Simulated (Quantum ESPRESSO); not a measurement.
Input and output of a self-consistent single point for Fe (Im-3m, 1 atom in the cell) (Quantum ESPRESSO).

Method of the run: PBE, PseudoDojo stringent norm-conserving (PBE) pseudopotentials (plane waves; Quantum ESPRESSO).

```
CELL_PARAMETERS angstrom
     -1.43070     1.43070     1.43070
      1.43070    -1.43070     1.43070
      1.43070     1.43070    -1.43070
ATOMIC_POSITIONS crystal
  Fe 0.00000 0.00000 0.00000
```
Moments meant for the start (each program seeds them in its own way; μB, in the order of the atoms Fe): 2.5.

Reference input (self-consistent single point, DFT, PBE, plane waves, PSlibrary PAW (PBE) pseudopotentials): ecutwfc = 55 Ry; ecutrho = 330 Ry; occupations = smearing; smearing = gaussian; degauss = 0.0073499 Ry; nspin = 2; potentials = {Fe: Fe.pbe-n-kjpaw_psl.1.0.0.UPF}; K_POINTS = automatic 8 8 8 0 0 0; conv_thr = 1e-10 Ry; mixing_beta = 0.4. This run's input differs from it in these lines:

```diff
@@ -12,4 +12,3 @@
    ntyp = 1
-   ecutwfc = 55
-   ecutrho = 330
+   ecutwfc = 144
    occupations = 'smearing'
@@ -18,3 +17,3 @@
    nspin = 2
-   starting_magnetization(1) = 0.312
+   starting_magnetization(1) = 0.156
 /
@@ -25,3 +24,3 @@
 ATOMIC_SPECIES
-Fe    55.8450  Fe.pbe-n-kjpaw_psl.1.0.0.UPF
+Fe    55.8450  Fe.upf
 ATOMIC_POSITIONS {bohr}
```

Log, with long lists cut:

```
     Self-consistent Calculation

     iteration #  1     ecut=   144.00 Ry     beta= 0.40

     Threshold (ethr) on eigenvalues was too large:
     Diagonalizing with lowered threshold

     total energy              =    -253.26384527 Ry
     estimated scf accuracy    <       0.02040307 Ry

     total magnetization       =     2.35 Bohr mag/cell
     absolute magnetization    =     2.37 Bohr mag/cell

     iteration #  2     ecut=   144.00 Ry     beta= 0.40

     total energy              =    -253.27011728 Ry
     estimated scf accuracy    <       0.00561769 Ry

     total magnetization       =     2.36 Bohr mag/cell
   [... lines left out ...]

     total magnetization       =     2.35 Bohr mag/cell
     absolute magnetization    =     2.43 Bohr mag/cell

   [... 6 blocks of this kind left out ...]

     iteration # 10     ecut=   144.00 Ry     beta= 0.40

     total energy              =    -253.27450774 Ry
     estimated scf accuracy    <          1.8E-10 Ry

     total magnetization       =     2.36 Bohr mag/cell
     absolute magnetization    =     2.51 Bohr mag/cell

     iteration # 11     ecut=   144.00 Ry     beta= 0.40

     Magnetic moment per site  (integrated on atomic sphere of radius R)
     atom   1 (R=0.413)  charge= 14.4155  magn=  2.4267
     End of self-consistent calculation

     the Fermi energy is    17.6800 ev

!    total energy              =    -253.27450774 Ry
     estimated scf accuracy    <          1.8E-12 Ry
     smearing contrib. (-TS)   =      -0.00028624 Ry
     internal energy E=F+TS    =    -253.27422150 Ry

     total magnetization       =     2.36 Bohr mag/cell
     absolute magnetization    =     2.51 Bohr mag/cell

     convergence has been achieved in  11 iterations

     Forces acting on atoms (cartesian axes, Ry/au):

     atom    1 type  1   force =     0.00000000    0.00000000    0.00000000

     Total force =     0.000000     Total SCF correction =     0.000000

          total   stress  (Ry/bohr**3)                   (kbar)     P=      -28.26
  -0.00019213  -0.00000000  -0.00000000          -28.26       -0.00       -0.00
  -0.00000000  -0.00019213   0.00000000           -0.00      -28.26        0.00
  -0.00000000  -0.00000000  -0.00019213           -0.00       -0.00      -28.26

   JOB DONE.
```

The run converged in 11 iterations. Against the reference run the pressure goes from -2.72 to -2.83 GPa and the size of the net moment hardly changes (2.35 to 2.36 μB/atom). Both runs share an 8 × 8 × 8 k-mesh, which is coarse for this metal at such narrow smearing, so neither the moment nor the pressure is a converged PBE value.

The starting cell has typed, rounded lattice constants, without a prior relaxation at this level. Its lattice was rescaled by up to half a per cent. With one magnetic atom in the cell only a parallel order is possible.
